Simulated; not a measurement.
# A computed series for Pd: response to strain

Consider Pd in the fcc (Cu type) structure (space group Fm-3m, No. 225; a = 3.841 Å; relaxed with 0.1 eV smearing). Axes: x, y, z lie along the cube axes.

Strains are applied to the cell and any free atomic positions relax.

All numbers come from LDA/PAW, no spin-orbit coupling.

Candidates:
(a) tensor shear ε_xy = +2.00 %
(b) tensor shear ε_xy = +1.43 %
(c) tensor shear ε_xy = +0.57 %
(d) tensor shear ε_xy = +1.71 %

Notes on the quantities. energy relative to the base: free energy F.

Problem. Order them by energy relative to the base, highest first.

Solution. (a) tensor shear ε_xy = +2.00 % (+6.6 meV/atom), (d) tensor shear ε_xy = +1.71 % (+4.8 meV/atom), (b) tensor shear ε_xy = +1.43 % (+3.4 meV/atom), (c) tensor shear ε_xy = +0.57 % (+0.5 meV/atom)

Whether these cells are dynamically stable was not tested. The final runs are not spin-polarised.
